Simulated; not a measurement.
Thermal properties of zinc blende ZnS at 300 K from quasi-harmonic approximation (plane waves, PAW), for several functionals and conditions. The first row is the reference, at zero pressure. Another polymorph of this substance is known too; which is more stable was not tested here. Dynamical quadrupoles are not included in the interpolation of the phonons between the solved wave vectors.

```
run                    q mesh / k mesh  V (Å³/atom)  α_L (10⁻⁶/K)  bulk modulus B_T (GPa)     γ  C_P (J/mol/K)
--------------------  ----------------  -----------  ------------  ----------------------  ----  -------------
LDA                   5×5×5 / 10×10×10        18.72           6.5                    82.3  0.81           45.0
PBEsol                5×5×5 / 10×10×10        19.38           [?]                     [?]  0.84           45.3
LDA, pressure 15 GPa  6×6×6 / 12×12×12        16.35           0.4                     142  0.08           42.7
```

**Question.** Fill in the missing entries.

**Answer.** 
- PBEsol, α_L (10⁻⁶/K): 7.2
- PBEsol, bulk modulus B_T (GPa): 74.8

No phase change or melting is allowed for: the numbers belong to this structure as given.

The PAW data sets were generated under PBE and serve the other functionals too.

The program is an electronic-structure code.
